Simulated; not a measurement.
Step 5 of a relaxation of a melt-quenched model of amorphous Ge22O40. It is a model cell: composition and starting density were chosen by hand, and all elements were melted together.

```xyz
62
Lattice="10.1247 0.0721 0.0032 0.0721 9.9567 0.1321 0.0032 0.1321 10.1099" Properties=species:S:1:pos:R:3 pbc="T T T"
Ge     0.3396     4.7679     3.5311
Ge     7.9229     6.4687     8.0826
Ge     9.0746     9.8752     0.5273
Ge     5.9088     6.9229     0.5119
Ge     1.2263     2.5267     7.1252
Ge     4.1070     8.0156     6.3414
Ge     3.0934    10.0243     8.5204
Ge     3.6630     4.5657     9.9041
Ge     9.3033     2.0756     2.4533
Ge     2.1749     7.1466     3.9337
Ge     3.9548     2.0505     2.1287
Ge     9.7757     3.9386     9.7871
Ge     5.5722     0.5714     6.8510
Ge     3.3570     8.8752     1.4067
Ge     9.3565     7.0773     5.1922
Ge     6.7349     2.2051     0.4939
Ge     6.8859     2.5923     3.7142
Ge     3.8266     2.9811     5.2129
Ge     1.1920     5.8853     8.1808
Ge     5.1454     5.0527     7.1856
Ge     8.6842     1.4337     7.8033
Ge     8.6261     7.1382     2.2242
O      9.7928     5.7972     2.1908
O      3.4500     3.0030     3.5061
O      9.5075     5.2949     4.9955
O      4.2860     6.5946     7.3878
O      3.7231     7.5503     4.6928
O      4.7582     0.5230     8.4390
O      7.4111     0.4868     0.8255
O      4.3319     3.9855     8.3413
O      3.3983     2.9256     0.6922
O      0.0292     0.9386     1.2914
O      8.0016     3.1280     1.7642
O      9.3275     5.8247     8.9842
O      6.9036     5.1627     7.4080
O      8.5319     2.7527     8.9751
O     10.5462     3.1279     3.1971
O      5.7108     1.8953     2.2593
O      4.8709     5.4941     0.5311
O      5.0132     8.3596     1.0274
O      6.8349     7.4413     9.1260
O      2.2983     7.7702     2.2839
O      2.1374     5.4325     9.7417
O      4.6146     1.4474     5.6247
O      2.8293     9.0044     7.0873
O      7.1629     1.2871     6.9043
O      8.3839     7.7727     3.8746
O      2.2133     3.2330     5.8735
O      2.0795     1.5464     8.3033
O      8.2903     1.3788     3.7188
O      1.9929     5.3910     3.7727
O      3.2611     0.4283     2.1975
O      0.8520     7.7640     4.9684
O      4.8797     4.3623     5.5769
O      7.0457     6.5005     1.7853
O      0.6773     3.9560     8.0138
O      9.3125     9.9697     8.8606
O      5.6580     8.8863     6.3022
O      9.3473     8.2083     1.0288
O      2.5242     9.1889     9.9558
O      8.6104     7.4585     6.7553
O      9.9043     1.7590     6.5467
```

These are PBE, scalar-relativistic without spin-orbit coupling (plane waves to 420 eV, PAW) values and carry that method's errors. Sampling: the zone centre alone; Fermi-Dirac width 0.02 eV; no spin polarisation.

Question: Predict the force on each atom.

Answer: 
```
atom     Fx     Fy     Fz
----  -----  -----  -----
Ge1    0.00   0.20  -0.05
Ge2    0.05  -0.11   0.12
Ge3   -0.07   0.05   0.17
Ge4   -0.04  -0.05   0.04
Ge5    0.01   0.07  -0.01
Ge6    0.07   0.06  -0.01
Ge7    0.00   0.11   0.03
Ge8   -0.13   0.19  -0.02
Ge9    0.08  -0.05  -0.08
Ge10   0.04   0.05   0.00
Ge11   0.04   0.04  -0.05
Ge12   0.12   0.16  -0.13
Ge13   0.06   0.02   0.01
Ge14  -0.04  -0.01   0.02
Ge15  -0.03   0.08  -0.03
Ge16  -0.15   0.09  -0.09
Ge17   0.03   0.19  -0.21
Ge18   0.01  -0.01  -0.05
Ge19   0.05  -0.04   0.02
Ge20   0.12  -0.04  -0.02
Ge21  -0.01  -0.05  -0.06
Ge22   0.04  -0.07   0.01
O23   -0.05  -0.10   0.03
O24    0.01   0.01   0.11
O25    0.04  -0.02   0.01
O26   -0.03   0.01  -0.02
O27   -0.01   0.02   0.02
O28   -0.07   0.01  -0.09
O29    0.02  -0.10  -0.27
O30    0.03  -0.01  -0.05
O31    0.01  -0.05   0.07
O32   -0.22  -0.02  -0.02
O33   -0.01  -0.05   0.12
O34   -0.18  -0.06   0.03
O35   -0.08   0.03  -0.07
O36   -0.08  -0.04  -0.01
O37    0.12   0.01  -0.03
O38    0.01  -0.10   0.08
O39    0.14  -0.10   0.03
O40   -0.03   0.03   0.02
O41   -0.09   0.00  -0.01
O42    0.02   0.05   0.00
O43    0.10   0.02  -0.02
O44   -0.04   0.01   0.03
O45   -0.04  -0.03  -0.05
O46    0.02  -0.05  -0.03
O47    0.04  -0.07   0.04
O48   -0.02  -0.07  -0.05
O49    0.01  -0.09   0.13
O50    0.01  -0.11   0.13
O51    0.00   0.00   0.04
O52   -0.03   0.00  -0.05
O53   -0.03  -0.02   0.04
O54    0.02   0.07   0.11
O55   -0.02  -0.05  -0.03
O56    0.04  -0.09   0.14
O57    0.00   0.00   0.10
O58   -0.01  -0.03   0.03
O59    0.02   0.06  -0.01
O60    0.07  -0.01  -0.02
O61    0.04   0.02  -0.06
O62    0.04   0.03  -0.02
```
(forces in eV/Å)
